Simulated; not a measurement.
# wurtzite AlN (0 0 1) on 3C silicon carbide (1 1 1) (film strained to the substrate, faces as cut)

A periodic stack without vacuum, wurtzite AlN (0 0 1) on 3C silicon carbide (1 1 1) (film strained to the substrate, faces as cut): substrate slab C6Si6, film Al6N6, surface cells [[0, -1], [1, -1]] and [[0, 1], [-1, 0]], film strained by -1.1 and -1.1 %, faces C/Si and N/Al as cut (like faces can put a slab off its formula).

The start was prepared with a machine-learned potential, and the result is one local minimum, with the in-plane cell held and forces under 0.04 eV/Å; the film can end far from its bulk form.

Levels used, each named beside its values: PBE (plane waves to 420 eV, PAW); HSE06 (plane waves to 420 eV, PAW). Geometries and values that name no level are of the first. Scalar-relativistic, without spin–orbit coupling; PBE gaps are too small against experiment. Its k-point mesh 9×9×1, Fermi–Dirac width 0.05 eV. HSE06 ran on meshes of its own (7×7×7, 6×6×3); its edges and gaps are taken over the mesh and over extra points off it, mostly where PBE has its edges.

| Quantity | Value |
|---|---|
| interface area | 8.3 Å² |
| period | 31.40 Å |
| gaps between the outermost planes at the two interfaces | 1.84 and 1.62 Å |
| Al–C contacts across the interfaces within 1.22 times the sum of covalent radii | 2, mean 2.39 Å |
| N–Si contacts across the interfaces within 1.22 times the sum of covalent radii | 1, mean 1.84 Å |
| two interfaces | unlike, so that offsets are their mean |
| Fermi level over the substrate's valence edge (PBE) | +0.73 eV |
| valence offset, film less substrate (PBE, at the middle of a substrate layer that carries a field) | -0.56 eV |
| conduction offset (PBE, at the middle of a substrate layer that carries a field) | +2.31 eV |
| valence offset, film less substrate (HSE06 edges on the PBE line-up, at the middle of a substrate layer that carries a field) | -0.88 eV |
| conduction offset (HSE06 edges on the PBE line-up, at the middle of a substrate layer that carries a field) | +2.49 eV |
| spin-polarised check at this geometry | falls back to no moment |
| slope of the mean potential energy in the substrate | -7.4 MV/cm × e |
| levels of the stack inside the substrate's PBE gap at the listed points (of the film's bands, of the interfaces or of the substrate's own bands, which the field tilts) | 6 |

```yaml
crystal:
  lattice:
    - [3.09706, 0.00000, -0.07658]
    - [1.54853, 2.68219, -0.04001]
    - [-2.31673, -0.01874, 31.46227]
  atoms:
    - { symbol: C, position: [0.84611, 0.58218, 0.02811] }
    - { symbol: C, position: [0.25802, 0.91727, 0.10865] }
    - { symbol: C, position: [0.67075, 0.25201, 0.18919] }
    - { symbol: C, position: [0.08370, 0.58662, 0.26970] }
    - { symbol: C, position: [0.49668, 0.92132, 0.35020] }
    - { symbol: C, position: [0.90871, 0.25647, 0.43023] }
    - { symbol: Si, position: [0.90395, 0.58381, 0.08779] }
    - { symbol: Si, position: [0.31719, 0.91840, 0.16876] }
    - { symbol: Si, position: [0.73008, 0.25302, 0.24923] }
    - { symbol: Si, position: [0.14303, 0.58776, 0.32977] }
    - { symbol: Si, position: [0.55568, 0.92289, 0.41037] }
    - { symbol: Si, position: [0.96923, 0.25765, 0.49099] }
    - { symbol: Al, position: [0.71342, 0.92629, 0.56982] }
    - { symbol: Al, position: [0.12660, 0.26161, 0.65078] }
    - { symbol: N, position: [0.77228, 0.92797, 0.62961] }
    - { symbol: N, position: [0.02688, 0.25917, 0.54974] }
    - { symbol: Al, position: [0.87309, 0.93015, 0.73165] }
    - { symbol: Al, position: [0.28662, 0.26483, 0.81254] }
    - { symbol: N, position: [0.93226, 0.93124, 0.79136] }
    - { symbol: N, position: [0.18548, 0.26306, 0.71047] }
    - { symbol: Al, position: [0.03383, 0.93240, 0.89344] }
    - { symbol: Al, position: [0.44880, 0.26824, 0.97661] }
    - { symbol: N, position: [0.09317, 0.93299, 0.95312] }
    - { symbol: N, position: [0.34620, 0.26537, 0.87229] }
```
